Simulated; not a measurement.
Seebeck coefficient (μV/K, mean over directions) of n-type Ca3PN (Pm-3m) against carrier density, PBEsol, rigid bands. Computed gap 0.70 eV; densities at which minority carriers matter at this gap, or further valleys turn the trend, are left out. Conductivity mass 0.37 mₑ (harmonic mean over directions), N_c = 1.2e19 cm⁻³ at 300 K.

```csv
electron density,300 K,500 K
1e17 cm⁻³,-627,-699
1e18 cm⁻³,(withheld),-501
3e18 cm⁻³,-336,-407
1e19 cm⁻³,-238,-305
3e19 cm⁻³,-156,-217
1e20 cm⁻³,(withheld),-133
3e20 cm⁻³,-47,(withheld)
1e21 cm⁻³,-24,-41
```

Q: Some entries are withheld; supply them.

A: 
- 1e18 cm⁻³, 300 K: -429
- 1e20 cm⁻³, 300 K: -86
- 3e20 cm⁻³, 500 K: -77

Rigid bands with a gap fixed in temperature, one relaxation time for all states, no polarons or phonon drag, and whether or not such doping can be reached. Spin-orbit coupling is left out.

Formula and space group known from diffraction (Crystallography Open Database), not checked to be the room-temperature form: Ca3PN (Pm-3m).
